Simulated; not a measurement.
Charge-transition levels above the valence-band maximum in rock-salt MgO (eV), with each charge state at its own geometry relaxed with PBE, and evaluated there with PBE and r2SCAN. Host gaps: PBE 4.46 eV, r2SCAN 5.34 eV. Details: 64-site cell; 2×2×2 shifted k-points; charged states image-corrected; no Hubbard U; corrections pass 1 eV, so highly charged states may be off by several tenths; flagged in the runs: for some of the defects host ions not shown at rest.

| defect | x: PBE (eV) | y: r2SCAN (eV) |
|---|---|---|
| Cr on the Mg site (+2/+1) | 0.34 | 0.16 |
| C on the O site (+1/0) | 1.43 | 1.79 |
| O vacancy (+2/+1) | 1.57 | 1.82 |
| Fe on the Mg site (+1/0) | 2.10 | 2.49 |
| C on the O site (0/−1) | 2.46 | 2.89 |
| O vacancy (+1/0) | 2.61 | 3.09 |
| C on the O site (−1/−2) | 3.38 | 3.96 |
| Cr on the Mg site (+1/0) | 3.66 | 3.92 |
| Co on the Mg site (+1/0) | 1.73 | ? |

### Question
Fit a straight line to the 8 complete rows and predict the last.

### Answer
Means: x = 2.194, y = 2.515; Sxx = 8.219, Sxy = 9.469. Slope 9.469 / 8.219 = 1.15, intercept 2.515 − 1.15 × 2.194 = -0.01 eV; the rows scatter by 0.17 eV about the line, and R² = 0.98. Prediction: -0.01 + 1.15 × 1.73 = 1.98 eV. The calculation gave 1.51 eV, 0.47 eV below the line, outside twice its scatter.
